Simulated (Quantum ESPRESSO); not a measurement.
Input and output of a self-consistent single point for BP (P1, 2 atoms in the cell) (Quantum ESPRESSO).

Method: PBE, GBRV 1.5 ultrasoft (PBE) pseudopotentials (plane waves; Quantum ESPRESSO).

The change in words: lattice scaled by 1.03. Reference geometry:
```xyz
2
Lattice="0.0000 2.2661 2.2661 2.2661 0.0000 2.2661 2.2661 2.2661 0.0000" Properties=species:S:1:pos:R:3 pbc="T T T"
B     -0.0206    -0.0020     0.0073
P      1.1536     1.1350     1.1258
```

Reference input (self-consistent single point, DFT, PBE, plane waves, GBRV 1.5 ultrasoft (PBE) pseudopotentials): ecutwfc = 40 Ry; ecutrho = 200 Ry; occupations = smearing; smearing = gauss; degauss = 0.0036749 Ry; potentials = {B: b_pbe_v1.4.uspp.F.UPF, P: p_pbe_v1.5.uspp.F.UPF}; K_POINTS = automatic 10 10 10 0 0 0; conv_thr = 1e-10 Ry; mixing_beta = 0.4. This run's input differs from it in these lines:

```diff
@@ -26,5 +26,5 @@
 CELL_PARAMETERS angstrom
-   0.0000000000     2.2660700000     2.2660700000
-   2.2660700000     0.0000000000     2.2660700000
-   2.2660700000     2.2660700000     0.0000000000
+   0.0000000000     2.3340520000     2.3340520000
+   2.3340520000     0.0000000000     2.3340520000
+   2.3340520000     2.3340520000     0.0000000000
 ATOMIC_POSITIONS crystal
```

The program printed (abridged):

```
     Self-consistent Calculation

     iteration #  1     ecut=    40.00 Ry     beta= 0.40

     total energy              =     -21.95558214 Ry
     estimated scf accuracy    <       0.12970510 Ry

     iteration #  2     ecut=    40.00 Ry     beta= 0.40

     total energy              =     -21.96673576 Ry
     estimated scf accuracy    <       0.01515796 Ry

     iteration #  3     ecut=    40.00 Ry     beta= 0.40

     total energy              =     -21.96679987 Ry
     estimated scf accuracy    <       0.00304859 Ry

   [... 5 blocks of this kind left out ...]

     iteration #  9     ecut=    40.00 Ry     beta= 0.40

     total energy              =     -21.96708581 Ry
     estimated scf accuracy    <          1.3E-10 Ry

     iteration # 10     ecut=    40.00 Ry     beta= 0.40
     End of self-consistent calculation

     Number of k-points >= 100: set verbosity='high' to print the bands.

     the Fermi energy is     8.9616 ev

!    total energy              =     -21.96708581 Ry
     estimated scf accuracy    <          2.0E-11 Ry
     smearing contrib. (-TS)   =      -0.00000000 Ry
     internal energy E=F+TS    =     -21.96708581 Ry

     convergence has been achieved in  10 iterations

     Forces acting on atoms (cartesian axes, Ry/au):

     atom    1 type  1   force =     0.02657775    0.00366723   -0.00965677
     atom    2 type  2   force =    -0.02657775   -0.00366723    0.00965677

     Total force =     0.040326     Total SCF correction =     0.000001

          total   stress  (Ry/bohr**3)                   (kbar)     P=     -108.55
  -0.00074311   0.00002669  -0.00001326         -109.32        3.93       -1.95
   0.00002669  -0.00073486  -0.00007108            3.93     -108.10      -10.46
  -0.00001326  -0.00007108  -0.00073583           -1.95      -10.46     -108.24

   JOB DONE.
```

The run converged in 10 iterations. Against the reference run the free energy goes up by 33.6 meV/atom, the pressure goes from 1.73 to -10.86 GPa, the largest force goes from 0.851 to 0.733 eV/Å and the gap on the mesh goes from 0.900 to 1.020 eV.

The starting cell comes from a database of computed structures (which also holds hypothetical and non-ambient phases and stackings), without a prior relaxation at this level. Its atoms were displaced at random from the sites of space group no. 216. For this run, on top of that: lattice scaled by 1.03.

Cost on one core of a shared machine: roughly 60 s.
